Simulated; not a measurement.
A constructed model of the (111)A surface of zinc-blende AlP, Al-terminated, 2x2 In adatom at T4 (bottom of the slab: 3 H on 4 bottom sites)

The numbers are results of PBE (plane waves to 420 eV, PAW), not measurements.

Model: 44-atom slab, 16.8 Å thick at the start with caps and adatoms, 3x3x1 mesh, Fermi-Dirac 0.025 eV, dipole correction, 8 atoms held, the rest relaxed; start symmetry kept, larger cells not searched; no spin, no spin-orbit, no U. In PBE it is, or lies within 0.01 eV a 1x1 cell of, the lowest of the 2 structures of its composition computed so far; subsurface sites and larger cells were not tried.

The gap of the slab on its k-mesh is 0.40 eV, the highest filled level below the top vacuum level is 4.32 eV and the energy released by relaxation is 1.37 eV. The cost comes out as very roughly 10 core-minutes.
